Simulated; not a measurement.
Start from SnTe in the rock salt structure (space group Fm-3m, No. 225; a = 6.409 Å).

The other end (x = 1) is CdTe in the rock salt structure (space group Fm-3m, No. 225; a model cell): 28.73 Å³/atom, gap zero; this end may not be an ambient phase.

Computed with PBE (plane waves to 420 eV, PAW, no spin-orbit coupling).

Cd replaces a fraction x of Sn; each row is one arrangement (x, atoms in the cell, starting space group or random), fully relaxed.

One change was made to it. Results:

| quantity | base | after |
|---|---|---|
| volume per atom | 32.91 Å³ | 30.67 Å³ |
| mean first-shell distances | – | Sn–Te 3.130 Å (end compound 3.205 Å), Cd–Te 3.130 Å (end compound 3.063 Å) |
| band gap | 0.05 eV | zero |

Problem. Which change produced these results?
(A) x(Cd) = 0.5, 4 atoms, P4/mmm
(B) x(Cd) = 0.25, 8 atoms, R-3m
(C) x(Cd) = 0.75, 8 atoms, R-3m
(D) x(Cd) = 0.75, 8 atoms, Pmmm
(E) x(Cd) = 0.25, 8 atoms, Cmmm

Solution. A, x(Cd) = 0.5, 4 atoms, P4/mmm. For comparison, the mean first-shell distances in the other runs: x(Cd) = 0.25, 8 atoms, R-3m gives Sn–Te 3.196 Å (end compound 3.205 Å), Cd–Te 3.093 Å (end compound 3.063 Å); x(Cd) = 0.25, 8 atoms, Cmmm gives Sn–Te 3.186 Å (end compound 3.205 Å), Cd–Te 3.117 Å (end compound 3.063 Å); x(Cd) = 0.75, 8 atoms, Pmmm gives Sn–Te 3.120 Å (end compound 3.205 Å), Cd–Te 3.083 Å (end compound 3.063 Å); x(Cd) = 0.75, 8 atoms, R-3m gives Sn–Te 3.151 Å (end compound 3.205 Å), Cd–Te 3.074 Å (end compound 3.063 Å).

These are small ordered cells, not random alloys; other orderings at the same x differ. With Te present, leaving out spin-orbit coupling can change the band edges. Stability against distortions was not tested. All final runs are without spin polarisation. This is not the structure that CdTe has at room temperature and ambient pressure. A zero or small gap of SnTe and CdSn3Te4 can be the functional's error rather than a property of the material.

The program is a code for electronic structure.
